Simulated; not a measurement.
A thermal frame of BN (wurtzite; a metastable form), cell B64N64, begun in the crystal structure [in the run: it stayed crystalline; mean temperature 293 K (target 300 K); density 3.47 g/cm³], from MD with r2SCAN at 300 K. Calculation: r2SCAN (plane waves, PAW).

plane-wave cutoff: 500 eV
k-points: Γ only
Fermi-Dirac width: 0.026 eV
spin: not polarised; no spin-orbit coupling

A check of the k-sampling: on the last frame of the same run a denser mesh moved the r2SCAN forces by 0.033 eV/Å rms, the static pressure by -0.17 GPa and the free energy by -6 meV/atom.

```xyz
128
Lattice="10.2106 0.0000 0.0000 0.0000 8.8182 0.0000 0.0000 0.0000 8.4305" Properties=species:S:1:pos:R:3:forces:R:3 pbc="T T T"
B     0.0550    1.6415    0.1484  -1.244  -0.822  -1.506
B     1.2669    0.8202    2.1793   0.655   0.199  -0.308
B     1.2070    3.7927    0.0266   2.401   0.371   1.458
B     0.0077    3.1022    2.1995   0.764  -0.257  -0.147
N     0.0252    1.5960    1.6619  -0.193   0.643   0.889
N     1.3200    0.8552    3.7208  -0.668  -0.357   1.412
N     1.3086    3.8038    1.6570  -1.195  -0.882  -0.272
N     0.0303    3.0944    3.7552  -1.121  -0.409   0.278
B     0.0343    1.5830    4.2493   0.642   0.755   0.908
B     1.2824    0.9297    6.4527  -0.776  -1.792  -0.110
B     1.2792    3.8376    4.2733   0.552  -0.700   0.181
B    -0.0029    3.0244    6.3650   0.467   1.394   0.387
N     0.0539    1.6045    5.8645  -1.448  -0.095  -0.041
N     1.2511    0.8658    8.0582   1.211   0.707  -1.901
N     1.3217    3.7940    5.8501  -1.299  -0.041   0.563
N    -0.0015    3.0653    7.9757  -0.004  -0.208  -0.191
B    -0.0669    6.0002    0.1429   1.817  -0.083  -1.324
B     1.2664    5.2559    2.1330  -0.055   0.021   1.589
B     1.2415    8.2169    0.0971   0.752  -0.880   0.173
B    -0.0091    7.5049    2.2440   0.321  -2.022  -0.517
N     0.0294    5.9688    1.6714  -1.710   1.208   0.142
N     1.2050    5.3026    3.7791   2.316  -1.804  -1.089
N     1.2328    8.1467    1.6702   1.561   1.677   0.095
N     0.0123    7.4256    3.7853  -0.137   1.737   0.521
B    -0.0336    5.9341    4.2971  -0.494   2.086   0.455
B     1.2693    5.2511    6.4128  -0.208  -0.059   0.203
B     1.3133    8.1825    4.3345  -0.801   0.167  -0.990
B     0.0766    7.4119    6.3648  -1.835   1.228   0.879
N    -0.0599    5.9524    5.8755   1.376   0.370   0.536
N     1.2581    5.2266    8.0302  -0.202   1.516  -1.136
N     1.2758    8.2420    5.9075   1.240  -0.593  -0.387
N     0.0223    7.4520    7.9775  -1.102   0.373   0.082
B     2.5949    1.6303    0.0504  -1.187  -1.141   0.508
B     3.7649    0.8749    2.1906   1.373   0.169   0.424
B     3.8225    3.7779    0.0670   0.605   1.528   0.456
B     2.5463    3.0150    2.1776   0.490   1.688  -0.194
N     2.5256    1.5925    1.6086   1.074  -0.315   1.324
N     3.8097    0.9029    3.8507   1.157  -1.837  -2.181
N     3.8481    3.8576    1.6666  -0.525  -3.116  -0.867
N     2.5965    3.0589    3.7286  -1.275   0.213   1.198
B     2.5505    1.6005    4.3064  -0.155   0.451   0.014
B     3.7829    0.8333    6.3957   1.021   0.762   0.442
B     3.8451    3.8205    4.2775   0.011  -1.133   0.395
B     2.5755    3.0606    6.4115  -0.014   0.912  -0.477
N     2.5140    1.6064    5.9144   1.365  -0.065  -0.736
N     3.8154    0.8230    7.9680   0.481   0.832   0.791
N     3.8692    3.8234    5.8890  -1.293  -0.525  -0.698
N     2.5537    3.0877    7.9728  -0.189  -0.776  -0.084
B     2.5641    5.9926    0.1530  -0.512  -0.290  -1.999
B     3.7690    5.2323    2.1928   1.458   1.068  -0.257
B     3.8336    8.1839    0.1267  -0.535   0.484  -1.144
B     2.6091    7.4342    2.2017  -2.319   0.570   0.186
N     2.5366    5.9815    1.6936   0.635   0.540  -0.573
N     3.7978    5.2312    3.7237  -0.022   1.204   1.486
N     3.8133    8.2085    1.6692   0.268   0.409   0.889
N     2.5549    7.4427    3.7669   1.065   0.621   0.363
B     2.5232    5.9848    4.2440  -0.358   0.159   1.718
B     3.8027    5.2996    6.4243   0.006  -0.318   0.300
B     3.8751    8.1899    4.3242  -1.644   0.527  -0.116
B     2.5855    7.5486    6.4523  -1.694  -2.446  -0.557
N     2.5151    5.9880    5.8949   0.736   1.032  -0.496
N     3.8399    5.2876    8.0034  -0.559  -0.104   0.428
N     3.7892    8.2065    5.8907   2.474   0.153  -0.162
N     2.5590    7.4739    7.9988  -0.212   0.120   1.010
B     5.1153    1.5670    0.0834  -0.498   1.050  -0.318
B     6.3956    0.9157    2.1794  -0.373  -1.216   0.917
B     6.3902    3.7924    0.1510  -0.732  -0.275  -1.526
B     5.1134    3.0495    2.1891  -0.605   1.264   0.538
N     5.1067    1.6524    1.6834  -0.750  -2.433  -0.590
N     6.4548    0.8646    3.7780  -2.054   0.288   0.042
N     6.3717    3.7444    1.6925   1.056   2.102  -0.584
N     5.1205    3.0653    3.7626   0.248   0.001   0.455
B     5.1188    1.5944    4.3260  -0.156   0.480  -0.349
B     6.3907    0.8470    6.3766  -0.111   0.469   1.207
B     6.4005    3.7912    4.2802  -1.008   1.068   0.638
B     5.0957    3.0476    6.3937   0.218   0.704   0.795
N     5.0953    1.6122    5.8902  -0.021  -1.490  -0.414
N     6.3559    0.8431    8.0070   1.358  -0.092  -0.350
N     6.3485    3.7858    5.9091   0.778   0.518  -0.772
N     5.1014    3.0706    7.9778   0.044  -0.887   0.697
B     5.1201    6.0579    0.1361  -0.981  -1.764  -0.811
B     6.3620    5.2822    2.1563   0.489   0.052   1.441
B     6.3613    8.2045    0.1291   0.371   0.447  -0.478
B     5.0896    7.4926    2.2322   0.330  -0.038  -0.227
N     5.0848    6.0529    1.6893   0.384  -1.139  -0.466
N     6.3683    5.3130    3.7327  -0.503  -0.902   1.175
N     6.3488    8.2320    1.6976   0.906   0.148   0.122
N     5.1002    7.4522    3.7919   0.454   1.333  -0.096
B     5.0384    6.0055    4.2720   1.491  -0.341   0.527
B     6.3116    5.2336    6.4297   0.845   0.522  -0.352
B     6.4718    8.2300    4.3251  -1.143  -0.583  -1.240
B     5.1599    7.4600    6.4063  -1.183   0.567   0.347
N     5.0819    6.0211    5.9223  -0.112  -0.374  -1.514
N     6.3524    5.2617    7.9826   0.313   0.353   1.878
N     6.4302    8.2034    5.8177  -0.603  -0.135   2.854
N     5.1152    7.4663    8.0434   0.154   0.790  -1.393
B     7.7005    1.6054    0.1206  -1.105  -0.182  -0.608
B     9.0195    0.8585    2.1713  -2.040  -0.395   1.041
B     8.9822    3.8211    0.0850  -1.562  -0.622  -0.059
B     7.6969    3.0680    2.1679  -0.561  -0.072   0.871
N     7.6712    1.5693    1.6936   1.229   1.181  -0.527
N     9.0056    0.8628    3.8012  -1.511   1.178  -1.339
N     8.9694    3.8390    1.6269  -0.635  -1.475   1.573
N     7.6555    3.0917    3.8303   0.745  -0.369  -2.117
B     7.6281    1.6412    4.3233   1.750  -0.258   0.297
B     8.9723    0.8889    6.3882  -0.422  -0.317   0.656
B     8.9117    3.8470    4.3125   0.378  -0.994   0.148
B     7.6394    3.1010    6.4500  -0.166  -0.948  -0.138
N     7.6417    1.6417    5.9131   0.621  -1.188  -0.503
N     8.9699    0.9285    8.0198  -0.336  -1.722  -0.748
N     8.9164    3.7728    5.8916   0.306   0.837   0.334
N     7.6478    3.0618    8.0437   0.639   0.604  -0.676
B     7.5799    6.0214    0.1171   1.941  -0.740   0.076
B     8.9551    5.2676    2.1976  -0.165   0.479   0.045
B     8.9472    8.2408    0.0587   0.115  -0.769   0.507
B     7.6674    7.5315    2.2176  -0.220  -1.229   0.127
N     7.6938    6.0173    1.7147  -1.828   0.088  -1.501
N     8.9011    5.2837    3.7660   0.092  -0.747   0.211
N     8.9346    8.1837    1.6841   0.596   1.484  -0.542
N     7.7246    7.4951    3.8091  -1.679   0.566  -0.994
B     7.6220    6.0421    4.2814   0.757  -0.914   0.476
B     8.8733    5.2491    6.4723   1.185  -0.246  -1.325
B     8.9342    8.2826    4.3147   1.633  -2.342   0.174
B     7.7014    7.3981    6.4160  -0.425   1.767  -0.183
N     7.6264    5.9586    5.8949  -0.124   0.549   0.007
N     8.9156    5.2481    8.0195  -0.677   1.043  -0.276
N     8.9827    8.2196    5.8495  -0.769  -0.379   1.822
N     7.6459    7.4579    8.0315   0.327   0.823  -1.206
```

The free energy on this k-sampling (on the code's own zero, not an all-electron total) is -34807.8 eV and the static pressure (no kinetic part) is -0.45 GPa. The rms force component comes out as 0.972 eV/Å and the largest force comes out as 3.28 eV/Å on atom 39. The Kohn-Sham gap at the supercell's Γ point is 5.95 eV.

Static stress tensor (GPa, compression positive):
```
-0.73   0.27  -0.05
 0.27  -0.18  -0.09
-0.05  -0.09  -0.44
```
